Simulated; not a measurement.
Input:

```yaml
crystal:
  lattice:
    - [-2.70926, 2.70926, 5.11173]
    - [2.70926, -2.70926, 5.11173]
    - [2.70926, 2.70926, -5.11173]
  atoms:
    - { symbol: Zn, position: [0.00000, 0.00000, 0.00000] }
    - { symbol: Zn, position: [0.75000, 0.25000, 0.50000] }
    - { symbol: Si, position: [0.50000, 0.50000, 0.00000] }
    - { symbol: Si, position: [0.25000, 0.75000, 0.50000] }
    - { symbol: P, position: [0.87500, 0.85798, 0.48298] }
    - { symbol: P, position: [0.14202, 0.62500, 0.01702] }
    - { symbol: P, position: [0.37500, 0.39202, 0.51702] }
    - { symbol: P, position: [0.60798, 0.12500, 0.98298] }
```

No spin polarisation.

Computed with PBE, without spin-orbit coupling. k-mesh 9×9×9 (Γ-centred); smearing 0.05 eV (Fermi–Dirac).

Problem. What band gap does the calculation give?

Solution. 1.08 eV.

Problem. Estimate the width of the top valence band.

Solution. 1.33 eV.

The cells carry an imposed strain or load. No phonon test of stability was made. The cell was made from ZnSiP₂ in the chalcopyrite structure (space group I-42d, No. 122) by this change: uniaxial strain ε_zz = −3.00 %.
